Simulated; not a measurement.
Input and output of a self-consistent single point for Mo₆IrRu (Pm-3, 8 atoms in the cell) (unnamed code)

Level of theory: LDA (PW92), PAW files made with PBE (plane waves; the unnamed code).

Input as run:

Unnamed-code input:
```yaml
# Mo6IrRu
crystal:
  lattice:
    - [5.07794200, 0.00000000, 0.00000000]
    - [0.00000000, 5.07794200, 0.00000000]
    - [0.00000000, 0.00000000, 5.07794200]
  atoms:
    - { symbol: Mo, position: [0.00000000, 0.50000000, 0.75076000] }
    - { symbol: Mo, position: [0.00000000, 0.50000000, 0.24924000] }
    - { symbol: Mo, position: [0.75076000, 0.00000000, 0.50000000] }
    - { symbol: Mo, position: [0.24924000, 0.00000000, 0.50000000] }
    - { symbol: Mo, position: [0.50000000, 0.75076000, 0.00000000] }
    - { symbol: Mo, position: [0.50000000, 0.24924000, 0.00000000] }
    - { symbol: Ru, position: [0.00000000, 0.00000000, 0.00000000] }
    - { symbol: Ir, position: [0.50000000, 0.50000000, 0.50000000] }
kpoints:
  mp_grid:
    grid: [5, 5, 5]
hamiltonian:
  xc: lda
  pseudopotentials:
    paw: { folder: ./paw }
    kind: paw
scf:
  occupations:
    method: gaussian
    width: 0.272
output:
  forces: true
  eigenvalues: true
  stress: true
```

Output, abridged:

```
WARN basis.ecutwfc = 420 eV, the default
WARN dft: RAYON_NUM_THREADS=1 ignored (pool sized by the plan → 1); use --threads N
Pseudopotentials: kind: paw
Pseudopotential: Mo, paw, valence charge 14
Pseudopotential: Ru, paw, valence charge 16
Pseudopotential: Ir, paw, valence charge 17
Crystal: 8 atoms, lattice volume = 130.937 Å³
Basis set: ecut = 420 eV, 2553 PW (Γ)
Bands: 71, of which v1, the nominal top of the filled ones, is band 59 counted from 1 (58 counted from 0)
Symmetry: 24 space group operations
Space group: Pm-3 (ITA 200), of the structure as read, at distance tolerance 5.1e-5 Å
k-points: 11 of 125
PAW frozen core: Mo, regenerated for the run's functional, and the local potential with it
PAW frozen core: Ru, regenerated for the run's functional, and the local potential with it
PAW frozen core: Ir, regenerated for the run's functional, and the local potential with it
Initial density: superposition of atomic densities (chi_scale 0.1, normalization cell, long waves kept (reshape's long-wave potential 0.00 eV rms))
Initial wavefunctions: pseudopotential atomic-orbital guess
Eigensolver: davidson
Functional: x = slater, c = lda
SCF iter   1: F=—  HF=-46486.213463 eV  |F-HF|=—  |Δ(HF+E_count)|=         —  Δρ=1.15e-1  dr2=2.22e1  ethr=3.10e-3  ⟨swp⟩=4.9  Hψ=2340  notcnv=0
all-band conjugate gradients solve this SCF's bands
preconditioner: auto → Kerker (q_TF=auto, 2.678 Å⁻¹)
SCF iter   2: F=—  HF=-46481.198555 eV  |F-HF|=—  |Δ(HF+E_count)|=    5.01e0  Δρ=5.92e-2  dr2=5.59e0  ethr=3.10e-3  ⟨swp⟩=2.1  Hψ=1523  notcnv=0  defer=39
SCF iter   3: F=—  HF=-46479.554937 eV  |F-HF|=—  |Δ(HF+E_count)|=    1.64e0  Δρ=9.14e-3  dr2=7.53e-2  ethr=3.10e-3  ⟨swp⟩=3.0  Hψ=1453  notcnv=0  defer=39
SCF iter   4: F=—  HF=-46479.553944 eV  |F-HF|=—  |Δ(HF+E_count)|=   9.93e-4  Δρ=2.23e-3  dr2=1.09e-2  ethr=6.43e-5  ⟨swp⟩=2.3  Hψ=1334  notcnv=0  defer=17
SCF iter   5: F=—  HF=-46479.552762 eV  |F-HF|=—  |Δ(HF+E_count)|=   1.18e-3  Δρ=4.04e-4  dr2=2.80e-4  ethr=9.28e-6  ⟨swp⟩=2.3  Hψ=964  notcnv=0  defer=17
SCF iter   6: F=—  HF=-46479.552754 eV  |F-HF|=—  |Δ(HF+E_count)|=   7.53e-6  Δρ=6.75e-5  dr2=3.40e-6  ethr=2.39e-7  ⟨swp⟩=2.1  Hψ=983  notcnv=0  defer=17
SCF iter   7: F=—  HF=-46479.552755 eV  |F-HF|=—  |Δ(HF+E_count)|=   1.12e-6  Δρ=8.33e-6  dr2=1.89e-7  ethr=2.91e-9  ⟨swp⟩=2.0  Hψ=1063  notcnv=0  defer=17
SCF iter   8: F=-46479.552755 eV  HF=-46479.552755 eV  |F-HF|=2.15e-8  |Δ(HF+E_count)|=   1.81e-8  Δρ=2.52e-6  dr2=2.43e-8  ethr=8.55e-11  ⟨swp⟩=8.5  Hψ=2527  notcnv=0
SCF 1 converged in 8 iterations: F = -46479.552755 eV  dr2 = 2.43e-8
SCF converged after 8 iterations
Free energy (F): -46479.552755 eV
Harris-Foulkes:  -46479.552755 eV  (|F-HF|=2.15e-8)
Internal energy: -46479.164575 eV  (E = F + TS)
E sigma→0 (E₀):  -46479.358665 eV
Entropy (-TS):   -0.388180 eV (-48.523 meV/atom)
Fermi energy:    19.589694 eV
--- Per-component energies (eV) ---
  E_band       = -729.433157
  E_kinetic    = 3510.180992
  E_local      = -7731.892589  (includes V_loc(G=0)·N_el)
  E_nonlocal   = 1531.838956
  E_hartree    = 2643.677273
  E_xc         = -1441.280753
  E_vxc        = -1776.590894  (∫ρ·V_xc dr)
  E_paw        = -30972.111216  (= ΣΔE_a)
  E_vpaw       = -1550.322492  (= ΣTr[D̂ρ^β])
  E_aug_tail   = 0.001196  (compensation charges beyond the density's cutoff)
  E_ewald      = -14023.398696
  E_core_change = 3.820261  (= ΣΔE_core)
  E_smearing   = -0.388180  (= −TS)
  E_closure    = 0.000000  (closes the sum)
  Σ components = -46479.552755   (vs F -46479.552755, Δ=0.00e0)
--- Forces (eV/Å), atoms counted from 1 ---
  atom   1  Mo     0.00000000     0.00000000     0.03851902
  atom   2  Mo     0.00000000     0.00000000    -0.03851902
  atom   3  Mo     0.03851902     0.00000000     0.00000000
  atom   4  Mo    -0.03851902     0.00000000     0.00000000
  atom   5  Mo     0.00000000     0.03851902     0.00000000
  atom   6  Mo    -0.00000000    -0.03851902     0.00000000
  atom   7  Ru    -0.00000000     0.00000000     0.00000000
  atom   8  Ir     0.00000000     0.00000000     0.00000000
  max |Σ_I F_I| component: 6.94e-18 eV/Å
--- Stress (GPa, compression-positive) ---
      -25.218857      -0.000000       0.000000
       -0.000000     -25.218857       0.000000
        0.000000       0.000000     -25.218857
  P = ⅓ Tr σ = -25.2189 GPa (-252.189 kbar)
  The stress holds the Pulay correction. Without it, at fixed plane waves, as pw.x and ABINIT print it: P = -25.2563 GPa
--- Band table (eV; the first three rows and the last of 11) ---
  k-point 0: bands = ["-72.8967", "-52.9740", "-41.4740", "-41.4048", "-41.4048", "-41.1830", "-41.1830", "-41.1830", "-29.5961", "-29.5961", "-29.5961", "-23.0078", "-23.0078", "-23.0078", "-16.3427", "-16.3427", "-16.1976", "-15.6896", "-15.6896", [...]
  k-point 1: bands = ["-72.8967", "-52.9740", "-41.4633", "-41.4098", "-41.3883", "-41.2064", "-41.1830", "-41.1830", "-29.5963", "-29.5961", "-29.5954", "-23.0084", "-23.0077", "-23.0062", "-16.3357", "-16.2899", "-16.1132", "-15.6882", "-15.6845", [...]
  k-point 2: bands = ["-72.8967", "-52.9740", "-41.4426", "-41.4235", "-41.3374", "-41.2663", "-41.1830", "-41.1830", "-29.5967", "-29.5961", "-29.5942", "-23.0095", "-23.0077", "-23.0036", "-16.3178", "-16.2951", "-15.7312", "-15.6867", "-15.6764", [...]
  k-point 10: bands = ["-72.8967", "-52.9739", "-41.3547", "-41.3409", "-41.3409", "-41.2710", "-41.2710", "-41.2638", "-29.5948", "-29.5947", "-29.5947", "-23.0049", "-23.0049", "-23.0049", "-15.7740", "-15.7740", "-15.7548", "-15.6245", [...]
```

The run converged in 8 iterations.

The starting cell comes from a database of computed structures (which also holds hypothetical and non-ambient phases and stackings), without a prior relaxation at this level. Its lattice was rescaled by a random factor within 2.5 % of one. Spin-orbit coupling is off. Spin polarisation is off. With a pressure of about -25 GPa the cell is away from its equilibrium volume at this level. The unnamed code's pressure includes its estimate of the finite-basis (Pulay) stress.
